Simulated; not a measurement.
Starting structure for C on the 1x1 (10-10) surface of wurtzite ZnO (cut with top plane O + Zn), one in a 2x1 cell, started at the site 'top O'.

Host crystal: wurtzite ZnO, with a band gap (PBE, scalar-relativistic without spin-orbit coupling).

```yaml
crystal:
  lattice:
    - [6.55898, 0.00000, 0.00000]
    - [0.00000, 5.29379, 0.00000]
    - [0.00000, 0.00000, 28.50000]
  atoms:
    - { symbol: O, position: [0.25000, 0.37743, 0.33452] }
    - { symbol: O, position: [0.75000, 0.37743, 0.33452] }
    - { symbol: Zn, position: [0.25000, 0.03125, 0.34633] }
    - { symbol: Zn, position: [0.75000, 0.03125, 0.34633] }
    - { symbol: O, position: [0.00000, 0.87215, 0.36753] }
    - { symbol: O, position: [0.50000, 0.87215, 0.36753] }
    - { symbol: Zn, position: [0.00000, 0.49479, 0.36289] }
    - { symbol: Zn, position: [0.50000, 0.49479, 0.36289] }
    - { symbol: O, position: [0.00000, 0.37176, 0.43285] }
    - { symbol: O, position: [0.50000, 0.37176, 0.43285] }
    - { symbol: Zn, position: [0.00000, 0.99599, 0.43628] }
    - { symbol: Zn, position: [0.50000, 0.99599, 0.43628] }
    - { symbol: O, position: [0.25000, 0.87015, 0.46746] }
    - { symbol: O, position: [0.75000, 0.87015, 0.46746] }
    - { symbol: Zn, position: [0.25000, 0.49048, 0.46515] }
    - { symbol: Zn, position: [0.75000, 0.49048, 0.46515] }
    - { symbol: O, position: [0.25000, 0.37015, 0.53254] }
    - { symbol: O, position: [0.75000, 0.37015, 0.53254] }
    - { symbol: Zn, position: [0.25000, 0.99048, 0.53485] }
    - { symbol: Zn, position: [0.75000, 0.99048, 0.53485] }
    - { symbol: O, position: [0.00000, 0.87176, 0.56715] }
    - { symbol: O, position: [0.50000, 0.87176, 0.56715] }
    - { symbol: Zn, position: [0.00000, 0.49599, 0.56372] }
    - { symbol: Zn, position: [0.50000, 0.49599, 0.56372] }
    - { symbol: O, position: [0.00000, 0.37215, 0.63247] }
    - { symbol: O, position: [0.50000, 0.37215, 0.63247] }
    - { symbol: Zn, position: [0.00000, 0.99479, 0.63711] }
    - { symbol: Zn, position: [0.50000, 0.99479, 0.63711] }
    - { symbol: O, position: [0.25000, 0.87743, 0.66548] }
    - { symbol: O, position: [0.75000, 0.87743, 0.66548] }
    - { symbol: Zn, position: [0.25000, 0.53125, 0.65367] }
    - { symbol: Zn, position: [0.75000, 0.53125, 0.65367] }
    - { symbol: C, position: [0.25000, 0.87743, 0.71671] }
```

Level of theory: PBE (plane waves to 420 eV, PAW).

Set-up: 33 atoms, 9.4 Å thick at the start under the adsorbate (thin: gaps and levels are the slab's own); mesh 3x4x1; 0.01 eV smearing; dipole correction on; 16 atoms held, the rest relaxed; start symmetry kept, larger cells not searched; spin-polarised, no spin-orbit, no U, no dispersion correction. Held atoms (counted from 1): 1, 2, 3, 4, 5, 6, 7, 8, 9, 10, 11, 12, 13, 14, 15, 16.

Which atoms move most when this structure relaxes, how far, and what energy is gained?

the energy falls by 3.97 eV; the adsorbate paired with a surface O atom. The run ends with a moment of 0.0 μB a cell. At the end it is bonded to O + Zn. In PBE it is, or lies within 0.03 eV of, the lowest of the starts that converged. Moves over a fifth of the largest (Å, atoms counted from 1):

```json
[
 {"atom": "O29", "Δx": "0.00", "Δy": "-1.14", "Δz": "2.93"},
 {"atom": "C33", "Δx": "0.00", "Δy": "-1.66", "Δz": "0.45"}
]
```

Path of the relaxation:

```
step  E − E_final (eV)
----  ----------------
1                3.971
5                2.645
10               1.856
14               1.341
19               0.218
23               0.111
28               0.008
32               0.000
```
